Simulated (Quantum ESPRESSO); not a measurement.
Quantum ESPRESSO run on HgI (P1, 4 atoms in the cell): self-consistent single point.

Method: LDA (PZ), GBRV 1.5 ultrasoft (LDA) pseudopotentials (plane waves; Quantum ESPRESSO).

The change in words: atoms moved at random. Reference geometry:
```
CELL_PARAMETERS angstrom
     -2.53522     2.53522     5.88584
      2.53522    -2.53522     5.88584
      2.53522     2.53522    -5.88584
ATOMIC_POSITIONS crystal
  Hg 0.88844 0.88844 0.00000
  Hg 0.11156 0.11156 0.00000
  I  0.65442 0.65442 0.00000
  I  0.34558 0.34558 0.00000
```

Reference input (self-consistent single point, DFT, LDA (PZ), plane waves, GBRV 1.5 ultrasoft (LDA) pseudopotentials): ecutwfc = 40 Ry; ecutrho = 200 Ry; occupations = smearing; smearing = fd; degauss = 0.00147 Ry; potentials = {Hg: hg_lda_v1.uspp.F.UPF, I: i_lda_v1.uspp.F.UPF}; K_POINTS = automatic 5 5 5 0 0 0; conv_thr = 1e-11 Ry. This run's input differs from it in these lines:

```diff
@@ -29,6 +29,6 @@
 ATOMIC_POSITIONS crystal
-Hg    0.88844000    0.88844000    0.00000000
-Hg    0.11156000    0.11156000    0.00000000
-I     0.65442000    0.65442000    0.00000000
-I     0.34558000    0.34558000    0.00000000
+Hg    0.88441700    0.88701600   -0.00140600
+Hg    0.11001900    0.10535100   -0.01408400
+I     0.64601700    0.65635900    0.00444700
+I     0.35954700    0.35127400    0.01104300
 K_POINTS automatic
```

Output (repeated stretches shortened):

```
     Self-consistent Calculation

     iteration #  1     ecut=    40.00 Ry     beta= 0.70

     Threshold (ethr) on eigenvalues was too large:
     Diagonalizing with lowered threshold

     total energy              =    -344.41554179 Ry
     estimated scf accuracy    <       0.10123980 Ry

     iteration #  2     ecut=    40.00 Ry     beta= 0.70

     total energy              =    -344.43967808 Ry
     estimated scf accuracy    <       0.10043610 Ry

     iteration #  3     ecut=    40.00 Ry     beta= 0.70

     total energy              =    -344.46124396 Ry
     estimated scf accuracy    <       0.00047358 Ry

   [... 6 blocks of this kind left out ...]

     iteration # 10     ecut=    40.00 Ry     beta= 0.70

     total energy              =    -344.46152844 Ry
     estimated scf accuracy    <          2.4E-11 Ry

     iteration # 11     ecut=    40.00 Ry     beta= 0.70
     End of self-consistent calculation

     the Fermi energy is     4.3479 ev

!    total energy              =    -344.46152844 Ry
     estimated scf accuracy    <          6.4E-12 Ry
     smearing contrib. (-TS)   =       0.00000000 Ry
     internal energy E=F+TS    =    -344.46152844 Ry

     convergence has been achieved in  11 iterations

     Forces acting on atoms (cartesian axes, Ry/au):

     atom    1 type  1   force =    -0.00045518   -0.00120003    0.00781073
     atom    2 type  1   force =     0.00041569    0.00114493   -0.01111858
     atom    3 type  2   force =    -0.00007989    0.00196415    0.01422918
     atom    4 type  2   force =     0.00011938   -0.00190905   -0.01092132

     Total force =     0.022738     Total SCF correction =     0.000012

          total   stress  (Ry/bohr**3)                   (kbar)     P=      -32.51
  -0.00015340  -0.00000056   0.00000597          -22.57       -0.08        0.88
  -0.00000056  -0.00015405  -0.00000502           -0.08      -22.66       -0.74
   0.00000597  -0.00000502  -0.00035560            0.88       -0.74      -52.31

   JOB DONE.
```

The run converged in 11 iterations. Against the reference run the free energy goes up by 9.3 meV/atom, the pressure goes from -2.75 to -3.25 GPa, the largest force goes from 0.155 to 0.369 eV/Å and the gap on the mesh goes from 1.786 to 1.534 eV. The full log also holds: “c_bands:  1 eigenvalues not converged”.

The starting cell comes from a database of computed structures (which also holds hypothetical and non-ambient phases and stackings), without a prior relaxation at this level. For this run, on top of that: atoms moved at random. Spin-orbit coupling is off. With a pressure of about -3 GPa the cell is away from its equilibrium volume at this level.

Cost on one core of a shared machine: roughly 3 min.
